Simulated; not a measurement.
**By hand: formation energy of CuF2 (P2₁/c) from the elements**

We look at the formation energy of CuF2 (P2₁/c) from the elements. Reaction: Cu (fcc) + F2 (gas) → CuF2 (P2₁/c). The sign is products less reactants. The value is per atom of the solid.

CuF2 (P2₁/c), 6 atoms in the cell; metallic (partly filled levels) with PBE; spin state with PBE: parallel moments, net moment 2.0 μB a cell. Conventional cell: a = 3.3265 Å, b = 4.5782 Å, c = 5.3795 Å, α = γ = 90.00°, β = 120.59°.

Setting: static, neutral cells (PAW) whose structures rest at the PBE+D3(BJ) level. The program runs with its default PAW set. Other levels take these structures. The lattices are those relaxed with PBE+D3(BJ), so at other levels the solids can be strained, which adds to the spread. A dispersion term (D3(BJ), or D4 for r2SCAN) was computed beside these levels and is taken off wherever the name lacks it. The PAW files were made for PBE and serve at the other functionals too. Space groups of crystals are read within 0.01 Å. The d electrons get no Hubbard U. Spin states are those reached from the starting moments, not proven ground states. Where moments are parallel, another order may lie lower. The state moves with the level: CuF2 (P2₁/c) is free of partly filled levels with r2SCAN but metallic or partly filled with PBE.

Total energies of the cells in eV, at zero smearing width. They compare only within one column; the weights balance every element.

```
cell          atoms  weight        r2SCAN          RPBE
------------  -----  ------  ------------  ------------
CuF2 (P2₁/c)      6      +1  -16500.80764  -16500.38702
Cu (fcc)          1      −2   -6631.23756   -6630.32356
F2 (gas)          2      −2   -1613.70518   -1615.58668
```

r2SCAN: (-16500.80764) − 2 × (-6631.23756) − 2 × (-1613.70518) = -10.922 eV; dividing by 6 atoms gives -1.82 eV/atom.

RPBE: (-16500.38702) − 2 × (-6630.32356) − 2 × (-1615.58668) = -8.567 eV; dividing by 6 atoms gives -1.43 eV/atom.

What follows from the r2SCAN value: A formula unit of CuF2 has 3 atoms, so it forms with -1.8204 × 3 = -5.461 eV, or -526.9 kJ/mol at 96.485 kJ/mol per eV.
